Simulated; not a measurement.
A periodic model of amorphous Si₂₄O₄₈Li:

```
CELL_PARAMETERS angstrom
     10.41927     0.00000     0.00000
      0.00000    10.41927     0.00000
      0.00000     0.00000    10.41927
ATOMIC_POSITIONS crystal
  Si 0.37226 0.12270 0.10470
  Si 0.19955 0.04917 0.31875
  Si 0.95515 0.19672 0.41840
  Si 0.08875 0.94161 0.82738
  Si 0.31892 0.85959 0.97607
  Si 0.46011 0.96622 0.45439
  Si 0.01275 0.83043 0.24688
  Si 0.99537 0.58490 0.05898
  Si 0.60374 0.78577 0.25743
  Si 0.88746 0.33098 0.16532
  Si 0.86446 0.75058 0.87109
  Si 0.58393 0.31045 0.17415
  Si 0.32757 0.84471 0.69221
  Si 0.43802 0.34782 0.93682
  Si 0.80849 0.22727 0.66080
  Si 0.45188 0.54433 0.27168
  Si 0.28411 0.56170 0.04015
  Si 0.70384 0.64077 0.65956
  Si 0.73723 0.02585 0.49933
  Si 0.90159 0.15656 0.92721
  Si 0.82299 0.74515 0.43802
  Si 0.57726 0.39633 0.69267
  Si 0.78745 0.93234 0.08829
  Si 0.43337 0.60881 0.56225
  O  0.95723 0.30164 0.30270
  O  0.67595 0.50783 0.73910
  O  0.79510 0.05914 0.99463
  O  0.39149 0.97124 0.06171
  O  0.58554 0.06649 0.46319
  O  0.90857 0.93400 0.18929
  O  0.39958 0.59392 0.41031
  O  0.96762 0.77140 0.38658
  O  0.32208 0.69510 0.63467
  O  0.17049 0.90759 0.95690
  O  0.33369 0.03805 0.39976
  O  0.79805 0.80726 0.99853
  O  0.02178 0.08225 0.85530
  O  0.02550 0.71196 0.14634
  O  0.50482 0.84896 0.36217
  O  0.38980 0.84547 0.83643
  O  0.45984 0.45743 0.60647
  O  0.33183 0.50589 0.17964
  O  0.31340 0.71567 0.03759
  O  0.92896 0.61647 0.91981
  O  0.53713 0.40778 0.29399
  O  0.56995 0.68266 0.58930
  O  0.52872 0.66074 0.19760
  O  0.81459 0.63165 0.54664
  O  0.50875 0.31134 0.80245
  O  0.55395 0.37905 0.03842
  O  0.73045 0.71361 0.31660
  O  0.83568 0.24755 0.81356
  O  0.35597 0.48078 0.92458
  O  0.73676 0.28942 0.18792
  O  0.67263 0.30090 0.60719
  O  0.14720 0.90742 0.27348
  O  0.18732 0.92005 0.70394
  O  0.35612 0.22154 0.98259
  O  0.90437 0.48367 0.13659
  O  0.94864 0.25016 0.04447
  O  0.97260 0.84074 0.80536
  O  0.24158 0.13335 0.19217
  O  0.50072 0.17577 0.18526
  O  0.76053 0.87406 0.50219
  O  0.77095 0.07579 0.64342
  O  0.83052 0.10032 0.39734
  O  0.09216 0.12024 0.40918
  O  0.42554 0.92430 0.60000
  O  0.65232 0.90573 0.16643
  O  0.13436 0.52300 0.02597
  O  0.74956 0.74064 0.76731
  O  0.92825 0.26145 0.56195
  Li 0.56302 0.26399 0.44905
```

These are PBE, scalar-relativistic without spin-orbit coupling (plane waves to 420 eV, PAW) values and carry that method's errors. Neutral PBE cell, which sets geometry, pressure and energy: sampling: a 2×2×2 Γ-centred mesh; Fermi-Dirac width 0.02 eV; collinear spin, started from a total moment of 1 μB. The usual formal charges leave 1 electrons over, so the level spacing at the Fermi energy parts defect or band states and needn't be the band gap.

It comes from a melt-quench run on a machine-learned potential (CHGNet), relaxed afterwards by DFT. O atoms were pushed apart under 1.9 Å during the dynamics, to hinder bonds among them. The hot cell started wider than the set density and was brought back towards it in steps. It is the lowest in DFT energy of 2 quenches. It is a model cell: composition and starting density were chosen by hand, and all elements were melted together. No dispersion term was used. Its density started from a set value of 2.20 and ended at 2.13 g/cm³. The quench (nominally 320 K/ps over its main leg) was far faster than any real one, so the model tends to hold more defects than a real film. One small periodic cell is one sample of the glass; other quenches scatter about these values. The volume was free in the relaxation, at fixed shape.

Q: Give the pressure, the energy against reference phases and the spacing of the highest filled and lowest empty levels.

A: 
* **Pressure on a 2×2×2 Γ-centred mesh**: 0.4 kbar
* **Largest force and stress component on that mesh (the relaxation ran on the zone centre alone)**: 0.10 eV/Å and 1.2 GPa
* **Energy relative to alpha cristobalite + Li2O (Fm-3m) + silicon (lithium silicates, which are more stable than SiO2 and Li2O apart, are left out, so this isn't the distance to the true hull)**: 0.089 eV/atom
* **Level spacing at the Fermi energy on a 2×2×2 Γ-centred mesh (PBE)**: no gap: a band crosses the Fermi energy, so the spacing of levels there is set by the coarse mesh and isn't a property of the glass
* **Net moment**: 0.00 μB (the starting 1 μB wasn't kept; the odd electron is shared evenly between the two spins)

The spare electrons fill defect levels or the bottom of the conduction band, and the levels at the Fermi energy are partly filled.

Cut-offs for bonds: Si-Si 2.60 Å, Si-O 1.90 Å, Si-Li 2.65 Å, O-O 1.58 Å, O-Li 2.33 Å, Li-Li 2.86 Å. Two cations that share two anions don't count as bonded, nor two that share one unless they lie closer than Si-Si 2.38 Å, Si-Li 2.58 Å, Li-Li 2.78 Å.
